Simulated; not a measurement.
Related cells compared by their band gap.

Cell A: Si (diamond, Fd-3m), 2 atoms in the cell, k-point mesh 10×10×10 on the run's own vectors.
```
CELL_PARAMETERS angstrom
      0.00000     2.73499     2.73499
      2.73499     0.00000     2.73499
      2.73499     2.73499     0.00000
ATOMIC_POSITIONS crystal
  Si 0.75000 0.75000 0.75000
  Si 0.50000 0.50000 0.50000
```

Cell B: Si (I4₁/amd), 2 atoms in the cell; this is a cell whose start was taken from, or built on, an entry of a structure database, and that this text hasn't matched to a measured one, k-point mesh 14×14×14 on the run's own vectors.
```
Si
1.0
    0.00000     0.00000     2.66983
   -2.39845     2.39845     1.33492
   -2.39845    -2.39845     1.33492
Si
2
Cartesian
  0.00000   0.00000   1.33492
 -2.39845   0.00000   3.33729
```

Cell C: Si (R-3), 8 atoms in the cell; this is a cell whose start was taken from, or built on, an entry of a structure database, and that this text hasn't matched to a measured one, k-point mesh 8×8×8 on the run's own vectors.
```
Si
1.0
    0.00000     0.00000     5.66289
   -4.72194    -2.72622    -1.88763
    4.72194    -2.72622    -1.88763
Si
8
Direct
  0.52166   0.50186   0.80374
  0.47834   0.49814   0.19626
  0.71792   0.19626   0.69811
  0.28208   0.80374   0.30189
  0.01981   0.30189   0.49814
  0.98019   0.69811   0.50186
  0.71398   0.00000   0.00000
  0.28602   0.00000   0.00000
```

All numbers come from an electronic-structure code, plane waves with PAW, the program's default PAW set, cutoff 500 eV. The structures are at rest with PBE; other levels are single points on them. Neutral cells; Fermi-Dirac smearing of at most 0.05 eV in the solids, energies taken to zero width. The lattices are those relaxed with PBE, so at other levels the solids can be strained. Cells are local rest points, mostly with their start's symmetry. A dispersion term ran beside these levels; it doesn't touch the electrons. Gaps are highest filled to lowest empty Kohn-Sham level on the run's k-point mesh, states of defects and surfaces included; edges off the mesh make the true gap smaller, and under 0.08 eV counts as none; a gap is called direct where the least direct separation is within 0.02 eV of it.

Give the band gap (eV) at the level r2SCAN, cell by cell.


```json
[
 {"cell": "A", "r2SCAN": "0.80 (indirect)"},
 {"cell": "B", "r2SCAN": "none"},
 {"cell": "C", "r2SCAN": "none"}
]
```

With r2SCAN the value is lowest for B and C and highest for A.
